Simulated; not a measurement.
A 32-atom cell of Pd vacancy + F interstitial in fcc Pd, charge 0, off equilibrium (a step of a relaxation). Computed with PBE, PAW (plane waves to 420 eV). 6×6×6 shifted k-points, no spin polarisation. The relaxation began from host sites. No random moves were made, so the site's symmetry is held. Other starts of this defect can end lower.

```
32
Lattice="7.887 0.000 0.000 0.000 7.887 0.000 0.000 0.000 7.887" Properties=species:S:1:pos:R:3 pbc="T T T"
Pd     0.000     1.972     1.972
Pd     1.972     0.000     1.972
Pd     1.972     1.972     0.000
Pd     0.000     0.000     3.944
Pd     0.000     1.972     5.915
Pd     1.972     0.000     5.915
Pd     1.972     1.972     3.944
Pd     0.000     3.944     0.000
Pd     0.000     5.915     1.972
Pd     1.972     3.944     1.972
Pd     1.972     5.915     0.000
Pd     0.000     3.944     3.944
Pd     0.000     5.915     5.915
Pd     1.972     3.944     5.915
Pd     1.972     5.915     3.944
Pd     3.944     0.000     0.000
Pd     3.944     1.972     1.972
Pd     5.915     0.000     1.972
Pd     5.915     1.972     0.000
Pd     3.944     0.000     3.944
Pd     3.944     1.972     5.915
Pd     5.915     0.000     5.915
Pd     5.915     1.972     3.944
Pd     3.944     3.944     0.000
Pd     3.944     5.915     1.972
Pd     5.915     3.944     1.972
Pd     5.915     5.915     0.000
Pd     3.944     3.944     3.944
Pd     3.944     5.915     5.915
Pd     5.915     3.944     5.915
Pd     5.915     5.915     3.944
F      1.479     0.000     0.000
```

Which atoms (counted from 1) feel the largest forces, and how much energy is released by the end of this relaxation?


```tsv
atom	Fx	Fy	Fz	size (eV/Å)
F32	-3.50	0.00	0.00	3.50
Pd2	0.52	0.00	2.52	2.57
Pd6	0.52	0.00	-2.52	2.57
Pd3	0.52	2.52	0.00	2.57
Pd11	0.52	-2.52	0.00	2.57
Pd16	1.60	0.00	0.00	1.60
```
Relaxation lowers the energy by 1.87 eV.
